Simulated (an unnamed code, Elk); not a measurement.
An unnamed-code input for a self-consistent single point of GaAg (Pm-3m, 2 atoms in the cell) (DFT, PBEsol with spin-orbit coupling, plane waves, PAW files made with PBE):

Unnamed-code input:
```yaml
# GaAg
crystal:
  lattice:
    - [3.317230, 0.000000, 0.000000]
    - [0.000000, 3.317230, 0.000000]
    - [0.000000, 0.000000, 3.317230]
  atoms:
    - { symbol: Ga, position_ang: [1.658615, 1.658615, 1.658615] }
    - { symbol: Ag, position_ang: [0.000000, 0.000000, 0.000000] }
basis:
  ecutwfc: 30.9 Ry
kpoints:
  mp_grid: { grid: [13, 13, 13] }
hamiltonian:
  xc: pbesol
  pseudopotentials: { paw: { folder: ./paw }, kind: paw_fr }
magnetization:
  noncollinear: true
  spin_orbit: true
scf:
  occupations: { method: gaussian, width: 0.02 Ry }
output:
  forces: true
  eigenvalues: true
  stress: true
```

Give the Elk input for the same structure, mesh, smearing and functional.

One input that does it (others would too):

```
tasks
  0

xctype
  22

spinorb
  .true.

tforce
  .true.

rgkmax
  8.0

gmaxvr
  18.0

lmaxapw
  10

lmaxo
  8

nxlo
  2

lorbcnd
  .true.

lradstp
  2

nrmtscf
  2.0

lmaxi
  4

nempty
  10

stype
  0

swidth
  0.00999582

maxscl
  100

scale
  6.268656192

avec
    1.0000000000    0.0000000000    0.0000000000
    0.0000000000    1.0000000000    0.0000000000
    0.0000000000    0.0000000000    1.0000000000

atoms
  2
  'Ga.in'
  1
  0.5000000000  0.5000000000  0.5000000000    0.0 0.0 0.0
  'Ag.in'
  1
  0.0000000000  0.0000000000  0.0000000000    0.0 0.0 0.0

ngridk
  13 13 13
```

Basis, cutoffs, solver keys and any potentials are the target program's own. This input uses DFT, PBEsol, spin-orbit coupling in second variation, all-electron FP-LAPW, Elk's shipped species files, APW+lo basis with extra local orbitals. The width in Ry is rounded to four decimals. Both were run: size of the net moment 0.00 μB/atom in the unnamed code and 0.00 in Elk.

On Elk: the starting cell comes from a database of computed structures (which also holds hypothetical and non-ambient phases and stackings), without a prior relaxation at this level. Values depend on the basis (sphere radii, cutoffs, local orbitals), which need not be converged.

On the unnamed code: the starting cell comes from a database of computed structures (which also holds hypothetical and non-ambient phases and stackings), without a prior relaxation at this level. With a pressure of about -5 GPa the cell is away from its equilibrium volume at this level.
